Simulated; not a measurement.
**diamond: the defect H interstitial started on C**

All values below come from PBE, PAW (plane waves to 420 eV). The supercell holds 64 host sites (2×2×2 repeats of the unit cell), with a 2×2×2 shifted k-point sampling for the final energies. Site at the start: bound to C, open side. Energies of charged states are corrected for periodic images (point charge plus alignment at distant sites). Dielectric constants: PBE linear response of the host. Host gap at this level: 4.13 eV. These values are not converged in cell size to better than tenths of an eV. The semilocal functional narrows the gap, so deep levels can fall outside it. Spin–orbit coupling is left out. Each state is the lowest found from its start.

Formation energies E_f are given with the Fermi level at the valence-band maximum. Chemical conditions: impurity bounded by its compound with the host (Δμ(H) = -0.35 eV, bounded by CH4 molecule; only phases computed here count, gases as isolated molecules at 0 K). Reference phases: H: H2 molecule in a box.

The name describes the start; the neighbours show where the added atom ended.

```csv
charge,moment (μB),point group,largest move off a lattice site (Å),neighbours of the added atom at the end (Å),image correction with alignment (eV),"E_f, impurity bounded by its compound with the host (eV)"
+1,not spin-polarised,C2,0.24,"C 1.15, C 1.15, C 1.72, C 1.73",0.47,4.23
0,1.0,D3d,0.36,"C 1.13, C 1.13",0.00,5.31
−1,not spin-polarised,D3d,0.39,"C 1.16, C 1.16",0.36,8.49
```

Point groups are those of the whole cell at tolerances of 0.03 and 0.1 Å ("near" where only the looser one holds); none is given for unsettled states.

No other site or start that was run ended lower by more than 0.1 eV.

Transition levels above the valence-band maximum: ε(+1/0) = 1.08 eV; ε(0/−1) = 3.17 eV. On the lower envelope of the bound states, inside the gap: (+1/0) at 1.08 eV; (0/−1) at 3.17 eV.
